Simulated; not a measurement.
**ZnSiP2: response to strain**

Consider ZnSiP2 in the chalcopyrite structure (space group I-42d, No. 122; a = 5.353 Å, c = 10.445 Å). Axes: x, y, z lie along a, b, c of the conventional cell.

Strains are applied to the cell and any free atomic positions relax; under biaxial strain the out-of-plane vector relaxes too.

Method: PBEsol (PAW, no spin-orbit coupling).

| biaxial strain, plane normal [001], relaxed out of plane (%) | band gap (eV) |
|---|---|
| 0 | 1.16 |
| 0.75 | ? |
| 1.5 | 1.00 |
| 2.25 | 0.92 |
| 3 | 0.85 |

Task: Fit E_g = E₀ + Dε (ε in %) to the rows shown and predict the withheld row.

Result: Least squares on the printed values gives E₀ = 1.16 eV, D = -104 meV per % of strain (largest residual 0.00 eV); this predicts 1.08 eV, and the run gives 1.08 eV, in agreement.

No phonon test of stability was made.
